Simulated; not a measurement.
The parent structure is HfS₂ in the CdI2 type structure (space group P-3m1, No. 164; a = 3.5475 Å, c = 5.5768 Å; layered, stacked along the Cartesian z axis).

Level of theory: PBEsol-D3(BJ), PAW, 420 eV (without spin-orbit coupling).

Before the change:

The density is 6.63 g/cm³. The band gap comes out as 0.45 eV.

Now apply this change: the layers are restacked (two layers a cell, second shifted by a/√3 one way, start P-3m1; a/√3 is a third of the long diagonal of a hexagonal layer's cell, and shifts in brackets are in units of the in-plane vectors) and relaxed.

Starting cell:

```
CELL_PARAMETERS angstrom
     -1.77374    -3.07220     0.00000
     -1.77374     3.07220     0.00000
      0.00000     0.00000   -11.15363
ATOMIC_POSITIONS crystal
  S  0.66667 0.33333 0.00000
  Hf 0.00000 0.00000 0.86905
  S  0.33333 0.66667 0.73810
  S  0.00000 0.00000 0.50000
  Hf 0.33333 0.66667 0.36905
  S  0.66667 0.33333 0.23810
```

Problem. Estimate the effect on the gap character, density, band gap and energy relative to the base.

Solution. The gap character (in this cell's own zone, which can be folded) comes out as indirect, K–Γ (80 % along) → M; the density shrinks by 0.41 g/cm³, from 6.63 g/cm³ to 6.22 g/cm³; the band gap increases by 0.04 eV, from 0.45 eV to 0.49 eV; the energy increases by 29 meV/atom.

Spin-orbit coupling, missing from the scalar runs, can matter with Hf. Stability against distortions was not tested.
